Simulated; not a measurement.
**YN: response to strain**

Start from YN in the rock salt structure (space group Fm-3m, No. 225; a = 4.820 Å). Axes: x, y, z lie along the cube axes.

Strains are applied to the cell and any free atomic positions relax.

Computed with LDA (PAW; 420 eV plane waves; spin-orbit coupling left out).

Notes on the quantities. energy relative to the base: free energy F.

| variant | energy relative to the base | volume per atom |
|---|---|---|
| base | 0 meV/atom | 14.00 Å³ |
| tensor shear ε_xy = +0.86 % | … | 13.99 Å³ |
| tensor shear ε_xy = +0.29 % | +0.2 meV/atom | 14.00 Å³ |
| tensor shear ε_xy = +1.71 % | +6.6 meV/atom | 13.99 Å³ |
| tensor shear ε_xy = +1.14 % | +2.9 meV/atom | 13.99 Å³ |
| tensor shear ε_xy = +0.57 % | +0.7 meV/atom | 14.00 Å³ |
| tensor shear ε_xy = +2.00 % | +9.0 meV/atom | 13.99 Å³ |
| tensor shear ε_xy = +1.43 % | +4.6 meV/atom | 13.99 Å³ |

### Question
Some entries are withheld; estimate them.

### Answer

- tensor shear ε_xy = +0.86 %, energy relative to the base: +1.7 meV/atom

A case with no gap was solved on a k-mesh chosen for an insulator, which is coarse for it. Whether these cells are dynamically stable was not tested. All final runs are without spin polarisation.
